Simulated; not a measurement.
Step 4 of the relaxation of B interstitial in TiSi2 (Fddd), charge 0: positions (Å) and forces (eV/Å). Calculation: PBE, PAW (plane waves to 420 eV). 4×5×4 shifted k-points, no spin polarisation. The relaxation began from host sites. No random moves were made, so the site's symmetry is held. Other starts of this defect can end lower.

```
49
Lattice="9.6125 0.0000 0.0000 0.0000 8.2680 0.0000 0.0000 0.0000 8.5622" Properties=species:S:1:pos:R:3:forces:R:3 pbc="T T T"
Ti     0.0000     0.0000     4.1240    0.0000    0.0000    0.7285
Ti     0.0000     4.1340    -0.0096    0.0000    0.0000   -0.1635
Ti     1.2104     2.0587     6.4657   -0.1171    0.2696   -0.6669
Ti     1.2100     6.2428     2.1256   -0.2433    0.0171    0.1198
Ti     2.3377    -0.0762    -0.0163    0.6102    0.9167    0.1857
Ti     2.3577     4.0999     4.2471    0.5052    0.3454    0.2746
Ti     3.6259     2.0823     2.1496    0.2802    0.3298    0.0568
Ti     3.6201     6.1966     6.4148   -0.1717    0.0477    0.2211
Si    -0.2055     1.4671    -0.1479    0.8099    0.5357   -0.5074
Si    -0.0148     2.7372     4.3183    0.0477    0.2865   -0.3074
Si     0.0148     5.5308     4.3183   -0.0477   -0.2865   -0.3074
Si     0.2055     6.8009    -0.1479   -0.8099   -0.5357   -0.5074
Si     1.5345     0.8191     2.2906   -0.6855   -0.0973   -0.1606
Si     1.1532     3.3688     2.1043    0.2444    0.2752    0.3662
Si     1.2374     4.8458     6.4161   -0.1470   -0.0456    0.0492
Si     1.2148     7.6493     6.3029   -0.0128   -0.4013    0.1725
Si     2.5077     1.3885     4.3919   -0.0880    0.0406   -0.0239
Si     2.4060     2.7568     0.0152   -0.0456    0.0884   -0.1005
Si     2.4536     5.4679     0.0156   -0.0507   -0.1709   -0.2276
Si     2.4567     6.8735     4.2487   -0.1055    0.0730    0.0080
Si     3.6153     0.6685     6.4708    0.0492    0.1248   -0.0290
Si     3.5838     3.4058     6.4186    0.0774    0.0592    0.0129
Si     3.5912     4.8694     2.1424    0.0635   -0.1779    0.0075
Si     3.6318     7.5636     2.1171    0.1324   -0.2231    0.1583
Ti     4.8062     0.0000     4.3105    0.0000    0.0000   -0.2957
Ti     4.8062     4.1340    -0.0065    0.0000    0.0000    0.0307
Ti     5.9923     2.0714     6.4148    0.1717   -0.0477    0.2211
Ti     5.9865     6.1857     2.1496   -0.2802   -0.3298    0.0568
Ti     7.2748     0.0762    -0.0163   -0.6102   -0.9167    0.1857
Ti     7.2548     4.1681     4.2471   -0.5052   -0.3454    0.2746
Ti     8.4025     2.0252     2.1256    0.2433   -0.0171    0.1198
Ti     8.4021     6.2093     6.4657    0.1171   -0.2696   -0.6669
Si     4.7851     1.3348     0.0014    0.1121    0.1341   -0.0360
Si     4.8184     2.8267     4.2907   -0.0177   -0.0458   -0.0160
Si     4.7941     5.4413     4.2907    0.0177    0.0458   -0.0160
Si     4.8274     6.9332     0.0014   -0.1121   -0.1341   -0.0360
Si     5.9806     0.7044     2.1171   -0.1324    0.2231    0.1583
Si     6.0213     3.3986     2.1424   -0.0635    0.1779    0.0075
Si     6.0287     4.8622     6.4186   -0.0774   -0.0592    0.0129
Si     5.9972     7.5995     6.4708   -0.0492   -0.1248   -0.0290
Si     7.1558     1.3946     4.2487    0.1055   -0.0730    0.0080
Si     7.1589     2.8001     0.0156    0.0507    0.1709   -0.2276
Si     7.2065     5.5112     0.0152    0.0456   -0.0884   -0.1005
Si     7.1048     6.8795     4.3919    0.0880   -0.0406   -0.0239
Si     8.3977     0.6187     6.3029    0.0128    0.4013    0.1725
Si     8.3751     3.4222     6.4161    0.1470    0.0456    0.0492
Si     8.4593     4.8992     2.1043   -0.2444   -0.2752    0.3662
Si     8.0780     7.4489     2.2906    0.6855    0.0973   -0.1606
B      0.0000     0.0000     1.2367    0.0000    0.0000    0.5857
```

The cell's energy here lies 0.57 eV above the relaxed end, reached after 7 steps.
